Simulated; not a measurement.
A stack in vacuum: BP-ML (1×1) on ZnO-ML (1×1), started at antiparallel, shifted by (2/3,1/3) (BP-ML is planar boron phosphide; facing B atop Zn, held by symmetry; ZnO-ML and BP-ML a predicted or substrate-bound sheet, here free; layers strained to one cell).

Levels used, each named beside its values: PBE+D3(BJ) (plane waves to 420 eV, PAW); PBE+D3(BJ) with spin-orbit coupling (plane waves to 420 eV, PAW); HSE06 (plane waves to 420 eV, PAW). Geometries and values that name no level are of the first. Values not marked SOC have no spin–orbit coupling; PBE gaps are too small against experiment. Its k-point mesh 12×12×1, Fermi–Dirac width 0.01 eV. HSE06 ran on meshes of its own (9×9×1); its edges and gaps are taken over the mesh and over extra points off it, mostly where PBE has its edges. A dipole correction is on.

Predict its spacing, binding, gap and band alignment.

The gap between facing atomic planes comes out as 3.21 Å and the step of the vacuum level across the stack (top less bottom) is -0.32 eV. The in-plane strain of BP-ML against the same sheet relaxed alone is +2.0 % and the interaction energy of the frozen layers is -20.3 meV/Å². The interaction energy without the D3 term at this geometry is +1.7 meV/Å². The PBE gap over the mesh and listed points off it is 0.56 eV, indirect (lowest direct gap 0.83 eV), the valence and conduction edges under the vacuum level of the lower face is 5.29 and 4.73 eV and the HSE06 gap at the same geometry is 1.27 eV. The PBE+SOC gap at the same geometry comes out as 0.52 eV. The valence and conduction offsets, upper less lower, from the shift of the potential inside the sheets is -0.26 and -0.97 eV. The pair of offsets from the separate layers' vacuum levels comes out as -0.15 and -0.86 eV and the alignment is type II (staggered).
